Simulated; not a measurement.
A periodic model of amorphous In21Ga21Zn21O84H:

```xyz
148
Lattice="12.4190 0.0000 0.0000 0.0000 12.4190 0.0000 0.0000 0.0000 12.4190" Properties=species:S:1:pos:R:3 pbc="T T T"
In    10.4996     4.3579     9.0549
In     6.9230     6.6537     0.0712
In     9.6942     5.0615     2.6779
In     7.0577     3.5339     0.5184
In     3.1445     6.4913     3.8030
In     6.4872    10.2458     0.6577
In    12.3953     8.8000     6.3392
In     0.7056     0.8148    10.6906
In     5.9426     0.5668     2.5224
In     0.5454     3.9041    11.5444
In     6.9739     5.9019     9.0343
In     5.2404    10.6649     6.2352
In     9.0087     2.0714     3.5302
In     7.9872    11.0810     4.1548
In     8.8759    10.2353     7.3505
In     4.7586     0.6907    11.8753
In     2.0552    10.0406     9.0317
In     8.5800     4.8073     5.9535
In     7.2777     2.4908     9.8199
In     0.1255     0.8203     3.8709
In     9.7307     5.8632    11.7894
Ga     4.2462     9.3355    10.9827
Ga    10.3659     2.3555     0.1594
Ga    11.6347    11.7391     0.8426
Ga     6.5190    12.0508     9.1532
Ga     9.8156     0.7493     9.0058
Ga     9.2158     8.0379     4.8188
Ga     2.4696     6.6860     7.1831
Ga     4.1611     4.8596     1.2884
Ga     0.7351     3.9946     2.8798
Ga     3.6729     3.1487    10.7514
Ga     1.3238     6.5497     1.0860
Ga    10.4892     2.4210     6.3209
Ga    12.3600     7.0830     9.2000
Ga     1.5622     3.7454     8.4697
Ga     8.2481     9.1532    10.7201
Ga     5.5974     7.1334     6.1838
Ga     2.6127    11.0864     0.4526
Ga     4.5509     3.6668     7.7502
Ga     6.0074     8.8551     8.9043
Ga     3.9973    10.1670     3.1275
Ga    11.2058    10.4578     9.3161
Zn     3.6249     0.5638     8.7610
Zn     2.1325     1.6750     1.0294
Zn     4.2276     2.9179     3.0711
Zn    11.2052    10.3033     3.9464
Zn    11.0557    12.0260     6.3637
Zn     0.8679     1.0332     7.4706
Zn     2.5385     3.6740     5.6549
Zn     2.7334     6.6206    10.6698
Zn     6.3994     4.6446     3.8971
Zn     6.2958     8.5535     3.4270
Zn     9.8675     9.1477     0.5561
Zn     8.4023     0.1156    12.0831
Zn     0.5420     9.1010    11.7468
Zn     1.1232     9.2094     2.9982
Zn     4.3056     7.9994     1.0385
Zn    11.9921     6.6846     4.0056
Zn     7.5583     1.0149     6.6726
Zn     2.0289    11.0219     5.7281
Zn     4.4581     1.1073     5.6968
Zn     9.4954     7.3571     8.2439
Zn    12.0586     5.5617     6.6558
O      6.4942    12.4077     0.4746
O      5.8265    10.7175     2.7727
O      6.0522     4.0627     8.7280
O      1.0786     7.3035     2.8136
O     11.7149    11.7223     2.7089
O      1.8746     7.2906     8.9191
O      9.3618     6.2350     4.5112
O      1.0505     7.2045    11.8219
O      2.1322     4.5904     4.0173
O      7.7477     7.9316     9.2764
O      8.7737     5.4534     8.0012
O      2.7255     1.6624    11.4309
O      4.3926    10.0442     0.3077
O      3.7480     6.9051     5.8158
O      0.6468     4.8104     1.1292
O      6.5811     5.6553     5.6213
O      4.2614     8.2700     3.1064
O     10.6983     4.2259     6.6924
O      0.9231    11.9916     0.0772
O     11.2432     1.2422     7.5413
O     10.2256     0.4207     0.3363
O     11.2127    12.2264     9.9433
O      3.6894    10.7534     4.8024
O      2.4134    10.2379     2.1060
O     10.8091     6.3280     1.2157
O      7.7382     5.3792    10.9157
O      8.4145     2.3461    11.8872
O      2.9600     4.8886     7.6593
O      5.5579     5.0532     0.1694
O      1.0981     2.1733     2.7040
O     10.8160     1.7185     4.6154
O      8.0437     0.2488    10.1074
O      3.1480     6.4045     1.4545
O      6.3318     8.1758     1.3454
O     10.0059     3.0233     1.8880
O      8.0399     0.3491     2.9590
O      9.3152     2.5765     9.0829
O      8.2404     5.2879     1.1144
O      4.4024     3.0526     6.0210
O      3.3065     3.2678     1.3642
O      6.3406     9.5219    10.7682
O      9.8267    10.9884     5.1638
O      1.6796    12.2927     8.9558
O      0.1507     5.1102     8.6343
O      6.6970    12.0412     5.5080
O      0.6445     9.9672     4.6470
O      4.8667    12.0991    10.0576
O      8.6205     2.5014     5.9987
O      9.4534     9.8681     9.4679
O      1.8261     9.5629     7.0713
O      0.6636     0.0489     5.7339
O      1.2637     2.8438     6.8406
O      8.7600     8.3403     6.5906
O     10.6776     6.5225     9.9514
O     11.6115     9.8196     0.5920
O      4.4017     1.1847     3.8110
O      8.1892     3.9932     3.8758
O      0.5689     2.7297     9.7031
O     11.0569     8.3431     4.4832
O      0.0479     9.1715     9.8059
O      6.6401    10.4672     8.0238
O     12.3217     2.0790    12.3490
O      6.1991     2.6670     2.2101
O      9.0022    12.2896     7.5329
O      5.4749     2.6068    11.2232
O      8.4691    10.4056    12.3238
O      8.8272     7.8308    12.0196
O     11.2365    10.3595     7.4334
O      0.9961     6.7320     5.9179
O      3.9542    12.2267     6.9939
O      3.4660     2.6176     8.9168
O      2.3287    10.0236    11.2169
O      8.2356     9.0556     3.5581
O      3.5544     0.1801     1.1066
O      6.0058     8.8050     5.4626
O     10.7843     4.0540    11.3345
O      5.5290     7.1956     8.0623
O      6.3693     1.2706     8.2121
O      4.7219     5.0206     3.1565
O      4.1516     9.4552     9.1244
O     11.3998     7.3930     7.5722
O     11.6715     4.8275     3.6607
O      4.2694     7.5167    11.4465
O      2.5301     4.6349    10.9040
H     11.5874     5.7111     1.1703
```

All values below come from PBE, scalar-relativistic without spin-orbit coupling (plane waves to 420 eV, PAW). The usual formal charges leave 1 electrons over, so the level spacing at the Fermi energy parts defect or band states and needn't be the band gap.

The cell was melted and quenched by ab initio molecular dynamics and then relaxed. The hot cell started wider than the set density and was brought back towards it in steps. It is a model cell: composition and starting density were chosen by hand, and all elements were melted together. No dispersion term was used. Its density started from a set value of 5.72 and ended at 5.72 g/cm³. Cooling (nominally 330 K/ps over its main leg) ran many orders faster than in experiment, which tends to leave more defects and strain. One small periodic cell is one sample of the glass; other quenches scatter about these values. The volume was held where the preparation left it, at a PBE pressure of 0.9 GPa. Stress components on the final sampling reach 1.5 GPa.

Cut-offs for bonds: In-In 3.12 Å, In-Ga 2.90 Å, In-Zn 2.90 Å, In-O 2.64 Å, In-H 2.08 Å, Ga-Ga 2.68 Å, Ga-Zn 2.68 Å, Ga-O 2.38 Å, Ga-H 1.84 Å, Zn-Zn 2.68 Å, Zn-O 2.46 Å, Zn-H 1.84 Å, O-O 1.58 Å, O-H 1.16 Å, H-H 0.90 Å. Two cations that share two anions don't count as bonded, nor two that share one unless they lie closer than In-In 3.04 Å, In-Ga 2.82 Å, In-Zn 2.82 Å, Ga-Ga 2.61 Å, Ga-Zn 2.61 Å, Zn-Zn 2.61 Å.

Question: Give the coordination numbers, mean bond lengths and angles.

Answer: 
| Property | Value |
|---|---|
| Mean coordination of In by anions | 5.43 (1 with 4, 10 with 5, 10 with 6) |
| Mean coordination of Ga by anions | 4.38 (13 with 4, 8 with 5) |
| Mean coordination of Zn by anions | 4.05 (4 with 3, 12 with 4, 5 with 5) |
| Mean coordination of O | 3.48 (45 with 3, 38 with 4, 1 with 5) |
| Mean coordination of H | 1.00 (1 with 1) |
| Mean In-O bond | 2.207 Å (spread 0.110 Å, 114 counted) |
| Mean Ga-O bond | 1.927 Å (spread 0.084 Å, 92 counted) |
| Mean Zn-O bond | 2.031 Å (spread 0.110 Å, 85 counted) |
| Bond angle at In | mean 104.8°, spread 28.9° |
| Bond angle at Ga | mean 107.8°, spread 20.5° |
| Bond angle at Zn | mean 107.9°, spread 23.6° |
| Bond angle at O | mean 110.8°, spread 16.7° |

Question: List the pairs of like atoms that count as bonded by the rules above.

Answer: There are none by these rules.
